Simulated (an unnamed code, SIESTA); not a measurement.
An unnamed-code input for a self-consistent single point of InHO2 (Pmn2_1, 8 atoms in the cell) (DFT, LDA (PW92), plane waves, PAW files made with PBE):

Unnamed-code input:
```yaml
crystal:
  lattice:
    - [3.232530, 0.000000, 0.000000]
    - [0.000000, 4.498710, 0.000000]
    - [0.000000, 0.000000, 5.196087]
  atoms:
    - { symbol: In, position: [0.000000, 0.727940, 0.000350] }
    - { symbol: In, position: [0.500000, 0.272060, 0.500350] }
    - { symbol: H, position: [0.000000, 0.801100, 0.479110] }
    - { symbol: H, position: [0.500000, 0.198900, 0.979110] }
    - { symbol: O, position: [0.000000, 0.522820, 0.638510] }
    - { symbol: O, position: [0.500000, 0.477180, 0.138510] }
    - { symbol: O, position: [0.000000, 0.981580, 0.364030] }
    - { symbol: O, position: [0.500000, 0.018420, 0.864030] }
basis:
  ecutwfc: 420.0
kpoints:
  mp_grid:
    grid: [7, 5, 4]
hamiltonian:
  xc: lda
  pseudopotentials:
    paw: { folder: ./paw }
    kind: paw
scf:
  occupations:
    method: fermi_dirac
    width: 0.01
output:
  forces: true
  eigenvalues: true
  stress: true
```

Task: Translate this input to SIESTA.

Result: This is the input that was run; spellings and numerical settings could be chosen otherwise.

```
# files in the folder: In.psml H.psml O.psml (PseudoDojo LDA standard)
SystemName  InHO2
SystemLabel siesta

NumberOfAtoms                8
NumberOfSpecies              3
%block ChemicalSpeciesLabel
  1 49 In
  2 1 H
  3 8 O
%endblock ChemicalSpeciesLabel
LatticeConstant              3.232530 Ang
%block LatticeVectors
     1.000000000    0.000000000    0.000000000
     0.000000000    1.391699381    0.000000000
     0.000000000    0.000000000    1.607436590
%endblock LatticeVectors
AtomicCoordinatesFormat      Ang
%block AtomicCoordinatesAndAtomicSpecies
     0.000000000    3.274790957    0.001818630  1
     1.616265000    1.223919043    2.599862130  1
     0.000000000    3.603916581    2.489497243  2
     1.616265000    0.894793419    5.087540743  2
     0.000000000    2.352015562    3.317753510  3
     1.616265000    2.146694438    0.719710010  3
     0.000000000    4.415843762    1.891531551  3
     1.616265000    0.082866238    4.489575051  3
%endblock AtomicCoordinatesAndAtomicSpecies

XC.functional                LDA
XC.authors                   PW92
PAO.BasisSize                DZP
PAO.EnergyShift              0.01 Ry
MeshCutoff                   300 Ry
%block kgrid.MonkhorstPack
    7   0   0  0.0
    0   5   0  0.0
    0   0   4  0.0
%endblock kgrid.MonkhorstPack
OccupationFunction           FD
ElectronicTemperature        116.05 K

MaxSCFIterations             150
SCF.Mixer.Method             Broyden
SCF.Mixer.Weight             0.1
SCF.Mixer.History            8
SCF.DM.Tolerance             1.0E-05
Diag.ParallelOverK           true
WriteForces                  true
Charge.Mulliken              end
```

Basis settings and potentials, where a program has them, do not carry over. This input uses DFT, LDA PW92, numerical atomic orbitals DZP, PseudoDojo LDA standard norm-conserving potentials (rewritten from UPF to PSML). LDA parametrisations can differ slightly between programs.

The starting cell comes from a database of computed structures (which also holds hypothetical and non-ambient phases and stackings), without a prior relaxation at this level. For this run, on top of that: lattice scaled by 0.98.
